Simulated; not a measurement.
A stack in vacuum: Rh-slab (2×2) on TiB2(0001), Ti-ended-slab (√3×√3), started at parallel, no shift (layers strained to one cell); the local minimum reached from a spacing of 2.7 Å, and another start can end elsewhere.

All values below come from PBE+D3(BJ) (plane waves to 420 eV, PAW). Scalar-relativistic, without spin–orbit coupling; the runs are not spin-polarised. Its k-point mesh 7×7×1, Fermi–Dirac width 0.05 eV. A dipole correction is on.

### Question
Predict its spacing and binding.

### Answer
- gap between facing atomic planes: 2.08 Å
- step of the vacuum level across the stack (top less bottom): +0.48 eV
- in-plane strain of Rh-slab against the same thin slab relaxed alone: -2.6 %
- interaction energy of the frozen layers: -446.8 meV/Å²
- interaction energy without the D3 term at this geometry: -340.0 meV/Å²
- work functions of the lower and upper faces: 4.71 and 5.19 eV
